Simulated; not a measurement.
Levels about the gap of amorphous Al28O42Ti (71 atoms in a cell of 777 Å³, 3.15 g/cm³; zone centre alone, so wide bands show as single levels with stretches between that a denser mesh fills), at the geometry that PBE relaxed, where it gives 2.5 GPa on a denser mesh. The participation number counts the atoms over which a state spreads; weights are charges in smoothed Voronoi cells. The levels come from a single point, so bond lengths are those of that geometry. Method of the levels: PBE, scalar-relativistic without spin-orbit coupling. Sampling: the zone centre alone; Fermi-Dirac width 0.02 eV; no spin polarisation. The usual formal charges leave 4 electrons over, so the level spacing at the Fermi energy parts defect or band states and needn't be the band gap. At PBE the levels at the empty edge of the gap are localised (band-tail or defect states), and the nearest spread-out levels lie 2.0 eV apart at the zone centre. That isn't the oxide's gap either: the filled levels at -1.40 and 0.00 eV hold the 4 surplus electrons, and the O-type valence levels end below them, at -2.49 eV. These spacings are values of this cell at the zone centre alone.

It comes from a melt-quench run on a machine-learned potential (CHGNet), relaxed afterwards by DFT. O atoms were pushed apart under 1.9 Å during the dynamics, to hinder bonds among them. The hot cell started wider than the set density and was brought back towards it in steps. It is the lowest in DFT energy of 2 quenches. It is a model cell: composition and starting density were chosen by hand, and all elements were melted together. No dispersion term was used. Its density started from a set value of 3.15 and ended at 3.15 g/cm³. The simulated quench (nominally 410 K/ps over its main leg) is rapid and tends to freeze in more defects than a deposited or slowly cooled glass has. A cell of this size samples the disorder only roughly. The volume was held where the preparation left it, at a PBE pressure of 2.5 GPa. Stress components on the final sampling reach 5.3 GPa. On a 2×2×2 Γ-centred mesh force components of up to 0.28 eV/Å stay, since the relaxation ran on the zone centre alone.

```tsv
E - E(highest filled), eV	filling	participation number	largest on	weight O	weight Ti	weight Al
-2.95	filled	8.4	O, 3 neighbours	0.94	0.00	0.06
-2.91	filled	13.7	O, 3 neighbours	0.95	0.01	0.05
-2.72	filled	7.7	O, 3 neighbours	0.95	0.00	0.05
-2.55	filled	8.9	O, 3 neighbours	0.95	0.00	0.05
-2.49	filled	6.7	O, 3 neighbours	0.95	0.00	0.05
-1.40	filled	5.9	Al, 4 neighbours	0.39	0.00	0.61
0.00	filled	12.9	Al, 4 neighbours	0.41	0.08	0.51
0.46	empty	1.9	Ti, 7 neighbours	0.21	0.72	0.08
0.73	empty	1.7	Ti, 7 neighbours	0.21	0.76	0.03
1.47	empty	1.9	Ti, 7 neighbours	0.24	0.72	0.04
1.84	empty	4.6	Ti, 7 neighbours	0.35	0.46	0.19
1.97	empty	13.5	Ti, 7 neighbours	0.42	0.24	0.33
2.40	empty	13.9	Al, 4 neighbours	0.43	0.03	0.54
2.63	empty	7.5	Ti, 7 neighbours	0.39	0.34	0.27
```

Most localised among these is the empty level at +0.73 eV, on a Ti atom, which has 7 neighbours (O 1.98 Å, O 1.99 Å, O 2.00 Å, O 2.03 Å, O 2.04 Å, O 2.15 Å, O 2.46 Å).
